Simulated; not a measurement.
Start of a relaxation of LaB6 (1 1 0) on rock-salt MgO (1 1 0) (film strained to the substrate, started from cuts of the bulks and a machine-learned relaxation; slabs Mg20O20 and La4B20, which can lie off the formulas), prepared with a machine-learned potential:

```xyz
64
Lattice="6.0155 0.0000 0.0134 0.0000 4.2536 -0.1474 0.0692 -0.6071 26.4937" Properties=species:S:1:pos:R:3 pbc="T T T"
Mg     2.4074     3.8182     2.2714
Mg     5.3867     3.8213     2.3357
Mg     3.8540     1.6395     0.8405
Mg     0.9161     1.6266     1.0074
Mg     5.3548     3.9361     5.3551
Mg     2.3515     3.9356     5.3392
Mg     0.8576     1.7541     3.9415
Mg     3.8757     1.7514     3.9207
Mg     2.3268     4.0501     8.3607
Mg     5.3348     4.0498     8.3750
Mg     3.8405     1.8664     6.9383
Mg     0.8342     1.8664     6.9363
Mg     5.3108     4.1689    11.3948
Mg     2.3072     4.1633    11.3460
Mg     0.8103     1.9817     9.9579
Mg     3.8234     1.9814     9.9602
Mg     2.2777     4.3120    14.2146
Mg     5.3145     4.2857    14.5023
Mg     3.8183     2.1039    12.9982
Mg     0.7644     2.1061    13.0175
O      3.9643     3.7865     0.9363
O      0.8357     3.7577     0.8768
O      2.3816     1.6945     2.4097
O      5.3968     1.6966     2.4404
O      0.8662     3.8806     3.8535
O      3.8617     3.8795     3.8768
O      5.3575     1.8097     5.4384
O      2.3500     1.8096     5.4275
O      3.8408     3.9933     6.8670
O      0.8337     3.9931     6.8565
O      2.3269     1.9235     8.4407
O      5.3350     1.9228     8.4398
O      0.8133     4.1077     9.8653
O      3.8200     4.1076     9.8702
O      5.3178     2.0402    11.4245
O      2.3033     2.0381    11.4532
O      3.7892     4.2250    12.8655
O      0.7958     4.2260    12.8752
O      2.3227     2.1790    14.4482
O      5.2690     2.1293    14.3616
La     2.9959     2.4407    16.8168
B      5.9324     1.7525    16.9401
B      5.9275     3.3473    16.7997
La     5.9354     2.7253    19.5717
B      3.7986     0.4448    18.7314
B      5.0408     0.4346    17.5607
B      2.0357     0.4442    18.7223
B      0.8016     0.4358    17.5489
B      2.9067     1.7506    19.5612
B      2.9074     3.4707    19.5133
La     2.8655     2.6652    22.3748
B      0.7671     0.6117    21.6088
B      2.0142     0.5248    20.4785
B      5.0135     0.6125    21.6167
B      3.7828     0.5247    20.4838
B      5.8888     1.9180    22.4402
B      5.8885     3.6387    22.3888
La     5.7981     2.9526    25.1558
B      3.7554     0.6955    24.5475
B      4.9973     0.6896    23.3700
B      1.9726     0.6947    24.5444
B      0.7421     0.6888    23.3645
B      2.8602     2.0296    25.1524
B      2.8562     3.6314    25.0075
```

Calculation: PBE (plane waves to 420 eV, PAW). Scalar-relativistic, without spin–orbit coupling; the runs are not spin-polarised. Its k-point mesh 5×6×1, Fermi–Dirac width 0.05 eV.

Held fixed: cell quantities a, b, gamma; free forces relaxed under 0.04 eV/Å.

**Question.** What does it relax into, and how much energy is released?

**Answer.** The energy falls by 1.025 eV, and the end has space group P1.

```xyz
64
Lattice="6.0133 0.0061 0.1640 0.0007 4.2517 -0.1947 0.7325 -0.9090 26.2711" Properties=species:S:1:pos:R:3 pbc="T T T"
Mg     2.6018     3.7015     2.2502
Mg     5.6051     3.7090     2.4301
Mg     4.1073     1.5135     1.0092
Mg     1.1719     1.5109     0.9309
Mg     5.5206     3.8477     5.4181
Mg     2.5145     3.8440     5.3224
Mg     1.0495     1.6477     3.8959
Mg     4.0628     1.6507     3.9771
Mg     2.4272     3.9836     8.3330
Mg     5.4355     3.9868     8.4179
Mg     3.9732     1.7898     6.9726
Mg     0.9682     1.7868     6.8928
Mg     5.3445     4.1258    11.4137
Mg     2.3441     4.1228    11.3295
Mg     0.8803     1.9265     9.9039
Mg     3.8876     1.9288     9.9721
Mg     2.2191     4.2598    14.2919
Mg     5.2963     4.2636    14.3832
Mg     3.8005     2.0678    12.9596
Mg     0.7889     2.0692    12.9761
O      4.2395     3.6413     0.9583
O      1.0374     3.6384     0.8706
O      2.6008     1.5766     2.3657
O      5.6060     1.5818     2.5014
O      1.0621     3.7739     3.8040
O      4.0503     3.7769     3.8849
O      5.5207     1.7216     5.5109
O      2.5141     1.7179     5.4182
O      3.9739     3.9157     6.8781
O      0.9681     3.9128     6.7977
O      2.4273     1.8577     8.4287
O      5.4346     1.8608     8.5123
O      0.8808     4.0525     9.8080
O      3.8873     4.0550     9.8796
O      5.3568     1.9997    11.5049
O      2.3316     1.9966    11.4226
O      3.7988     4.1945    12.8885
O      0.7903     4.1943    12.8601
O      2.3543     2.1325    14.3556
O      5.1652     2.1351    14.4311
La     3.6841     2.2322    16.5032
B      6.6802     1.4571    16.8473
B      6.6802     3.0361    16.7744
La     6.6016     2.3726    19.4821
B      4.5216     0.1977    18.5454
B      5.7256     0.1390    17.3022
B      2.7273     0.1959    18.4938
B      1.5966     0.1347    17.1858
B      3.5978     1.5060    19.3687
B      3.5980     3.2238    19.2909
La     3.5165     2.4979    22.1784
B      1.4342     0.3336    21.4220
B      2.6706     0.2785    20.2669
B      5.6442     0.3379    21.5375
B      4.4739     0.2804    20.3180
B      6.5223     1.6461    22.3691
B      6.5225     3.3639    22.2909
La     6.4406     2.6364    25.1573
B      4.3962     0.4786    24.5536
B      5.5993     0.4203    23.3100
B      2.5121     0.4766    24.5030
B      1.3803     0.4161    23.1955
B      3.4427     1.8332    24.8856
B      3.4433     3.4121    24.8131
```
